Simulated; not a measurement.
# The (321) surface of beta tin in its 1x1 cell, outermost plane spacing 0.37 Å in the ideal cut (one of several cuts of this face)

Method: PBE (plane waves to 420 eV, PAW).

Model: 16-atom slab, 10.6 Å thick at the start, 9x5x1 mesh, Fermi-Dirac 0.1 eV, dipole correction, all atoms relaxed; held to the start's symmetry, so lower structures may exist; the whole thin slab rearranged, its middle included (atoms moved by up to 0.72 Å), so the relaxed values are those of this film and not of a face on bulk-like beta tin; no spin, no spin-orbit, no U.

```json
{
 "surface energy (mean of both faces)": "0.42 J/m²",
 "surface_energy_before_relaxation": "0.56 J/m²",
 "work_function_of_the_top_face": "4.21 eV",
 "energy_released_by_relaxation": "0.70 eV",
 "cost": "around 50 core-minutes (rough)"
}
```
